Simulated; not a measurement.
Consider MnAu2 (space group I4/mmm, No. 139; a = 3.341 Å, c = 8.601 Å; ferromagnetic; relaxed with 0.1 eV smearing). Axes: x, y, z lie along a, b, c of the conventional cell.

The values are results of plane-wave PAW DFT at the PBEsol level (unnamed code 420 eV), no spin-orbit coupling, not measurements.

One thing is altered: every lattice vector is stretched by 1.36 %; the atoms relax in the strained cell.

### Question
Predict the stress tensor and what it implies for the stiffness.

### Answer
Stress of the strained cell less that of the base (GPa, compression positive):
```
   -5.4     0.0     0.0
    0.0    -5.4     0.0
    0.0     0.0    -5.9
```

Then B = −ΔP/(ΔV/V₀) with ΔV/V₀ = 0.0414 gives secant stiffness values (nonlinear terms included at this strain): B (at held cell shape, above the free-shape value) ≈ 134 GPa.

As a check, the harmonic strain energy −½ V₀ Δσ:ε is 11 meV/atom; the computed energy rise is 12 meV/atom.

Other magnetic orders, which the real material may have, were not ruled out. No phonon test of stability was made.
